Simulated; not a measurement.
Worked calculations on one periodic cell of amorphous Zr$_{18}$Si$_{48}$O$_{132}$: Zr18Si48O132, 198 atoms, volume 2901.4 Å³, made by a melt-quench on the CHGNet potential and relaxed with DFT. O atoms were pushed apart under 1.9 Å during the dynamics, to hinder bonds among them. It is a model cell: composition and starting density were chosen by hand, and all elements were melted together. Computed with PBE, scalar-relativistic without spin-orbit coupling (plane waves to 420 eV, PAW). Sampling: a 2×2×2 Γ-centred mesh; Fermi-Dirac width 0.02 eV; no spin polarisation. Its volume was held where the quench left it, its shape was free, and it stands at a mean pressure of 0.8 GPa with stress components up to 0.8 GPa; the relaxation ran on the zone centre alone. Its density went from a set 2.92 to 2.92 g/cm³. The cell is small and was quenched far faster than a real film, so it is one sample of the glass.

Question: Count formal charges (Zr +4, Si +4, O -2). What does the count lead one to expect at the Fermi level, and what does the calculation give?

Answer: 18 × (+4) + 48 × (+4) + 132 × (-2) = 0. The charges balance, so the anion-derived valence states can be full and a gap can open. On this mesh the highest filled and lowest empty level lie 3.28 eV apart; localised defect or tail levels set that (at the zone centre the more localised edge state sits most on one Zr atom with neighbours O 1.93 Å, O 1.94 Å, O 1.99 Å, O 2.27 Å), and the nearest spread-out levels lie 4.6 eV apart.
